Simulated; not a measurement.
Al_Si in alpha quartz: one set of geometries, relaxed with PBE, evaluated (PAW, plane waves to 420 eV, 500 eV under r2SCAN) with PBE, r2SCAN.

Cell and caveats: 243-site cell; Γ-point k-points; start: the Si site; charged states image-corrected; finite-size errors of tenths of an eV; flagged in the runs: a host whose relaxation on this sampling wasn't shown to rest, a strain field that reaches the edge of the cell, zone-centre sampling.

| quantity | PBE | r2SCAN |
|---|---|---|
| host gap (eV) | 5.68 | ___ |
| ε(0/−1) above the VBM (eV) | 0.75 | ___ |
| neutral formation energy against fcc Al, silicon (eV) | 2.44 | ___ |
| largest moment on one atom at charge 0 (μB) | 0.14 | ___ |

Q: Given the lower rungs, what does r2SCAN give?

A: 
- host gap (eV), r2SCAN: 6.32
- ε(0/−1) above the VBM (eV), r2SCAN: 0.83
- neutral formation energy against fcc Al, silicon (eV), r2SCAN: 2.68
- largest moment on one atom at charge 0 (μB), r2SCAN: 0.16

The small moments show that both functionals spread the neutral defect's hole over several atoms. In real quartz it sits on one oxygen beside the Al, as spin resonance shows. This is the delocalisation error of semilocal functionals, so the neutral formation energies and the ε(0/−1) levels here belong to the spread-out hole, and the true acceptor level is deeper.

The program is a code for electronic structure.
